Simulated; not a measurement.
Here is the system:

```yaml
crystal:
  lattice:
    - [0.00000, 2.11595, 2.11595]
    - [2.11595, 0.00000, 2.11595]
    - [2.11595, 2.11595, 0.00000]
  atoms:
    - { symbol: Ga, position: [0.00000, 0.00000, 0.00000] }
    - { symbol: N, position: [0.50000, 0.50000, 0.50000] }
```

A single point on GaN with a change (pressure −2 GPa), its geometry relaxed with PBEsol.

The values are results of PBEsol/PAW, noncollinear with spin-orbit coupling, not measurements. Γ-centred 13×13×13 mesh, Fermi–Dirac width 0.05 eV.

### Question
Predict the band gap, width of the top valence band, smallest direct gap and gap character.

### Answer
```json
{
 "band_gap": "0.49 eV",
 "width_of_the_top_valence_band": "4.68 eV",
 "smallest_direct_gap": "2.68 eV",
 "gap_character": "indirect, K–Γ (52 % along) → X"
}
```

Single points use the geometry relaxed with PBEsol. Load acts through the strain it causes; cell and atoms are relaxed under it. No phonon test of stability was made. The cell was made from GaN in the rock salt structure (space group Fm-3m, No. 225) by this change: pressure −2 GPa. This is not the structure that GaN has at room temperature and ambient pressure.
